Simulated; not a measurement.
**Pressure series in YNbN3**

The reference is a hypothetical YNbN3 crystal, made by putting these elements on the sites of a known structure type (space group R3c, No. 161; ferromagnetic, with 1.85 μB per cell of two formula units at zero pressure).

```cif
data_N6Nb2Y2
_chemical_formula_sum 'Y2 Nb2 N6'
_space_group_name_H-M_alt 'P 1'
_space_group_IT_number 1
_cell_length_a 5.77173
_cell_length_b 5.77173
_cell_length_c 5.77173
_cell_angle_alpha 58.394
_cell_angle_beta 58.394
_cell_angle_gamma 58.394
loop_
_space_group_symop_operation_xyz
  'x, y, z'
loop_
_atom_site_label
_atom_site_type_symbol
_atom_site_fract_x
_atom_site_fract_y
_atom_site_fract_z
_atom_site_occupancy
Y1 Y 0.27405 0.27405 0.27405 1
Y2 Y 0.77405 0.77405 0.77405 1
Nb1 Nb 0.50356 0.50356 0.50356 1
Nb2 Nb 0.00356 0.00356 0.00356 1
N1 N 0.14797 0.72418 0.33192 1
N2 N 0.72418 0.33192 0.14797 1
N3 N 0.33192 0.14797 0.72418 1
N4 N 0.83192 0.22418 0.64797 1
N5 N 0.64797 0.83192 0.22418 1
N6 N 0.22418 0.64797 0.83192 1
```

Cell and atoms are relaxed at each pressure.

All numbers come from Kohn–Sham DFT with the PBE functional, run with PAW and 420 eV plane waves, spin-orbit coupling left out.

```
pressure (GPa)  volume per atom (Å³/atom)
--------------  -------------------------
-1                                 13.186
0                                  13.096
0.3                                     ?
0.7                                13.035
1.5                                12.967
3                                  12.845
5                                  12.692
7.5                                12.513
10                                 12.347
```

Fit the third-order Birch–Murnaghan form P(V) = (3B₀/2)[(V₀/V)^(7/3) − (V₀/V)^(5/3)]·[1 + (3/4)(B₀′ − 4)((V₀/V)^(2/3) − 1)] (squares taken in P) to the rows shown and predict the withheld row.

Least squares on the printed values gives V₀ = 13.096 Å³/atom, B₀ = 148 GPa, B₀′ = 4.6; this predicts 13.070 Å³/atom, and the run gives 13.072 Å³/atom, 0.002 higher.

Other magnetic orders were not ruled out. Load acts through the strain it causes; cell and atoms are relaxed under it. Stability against distortions was not tested. No other phases were tried under pressure.
